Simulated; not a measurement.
**A slab of composition Te2Mo (6 atoms a cell, 10.0 Å from the lowest to the highest atom), a constructed model, named by its composition alone, at the in-plane lattice given**

Computed with PBE with D3(BJ) dispersion (plane waves to 420 eV, PAW).

Set-up: 6 atoms; mesh 9x9x1; 0.1 eV smearing; dipole correction on; all atoms relaxed; symmetry of the start imposed; no spin, no spin-orbit, no U.

End structure:

```xyz
6
Lattice="3.7271 0.0000 0.0000 -1.8635 3.2277 0.0000 0.0000 0.0000 28.0000" Properties=species:S:1:pos:R:3 pbc="T T T"
Mo     1.8635     1.0759     9.8255
Te     0.0000     2.1518     8.0857
Te     0.0000     2.1518    11.5510
Mo     0.0000     2.1518    16.3304
Te     3.7271     0.0000    14.6012
Te     3.7271     0.0000    18.0662
```

- work function of the top face: 4.44 eV
- cost: roughly 6 core-minutes
